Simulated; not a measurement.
O on the 1x1 (0001) surface of hcp Sc, one in a 1x1 cell, energies for each (9.5 Å²). Energies are against ½ O2(g), without zero-point or thermal terms; each row is named by its start.

Calculation: PBE (plane waves to 420 eV, PAW).

Question: Which site binds most strongly?
A) hollow Sc-Sc-Sc
B) hollow Sc-Sc-Sc over Sc at depth 2.5 Å
C) top Sc

Answer: B, hollow Sc-Sc-Sc over Sc at depth 2.5 Å. Adsorption energies: hollow Sc-Sc-Sc over Sc at depth 2.5 Å -6.25 eV; hollow Sc-Sc-Sc -6.03 eV; top Sc -1.93 eV.
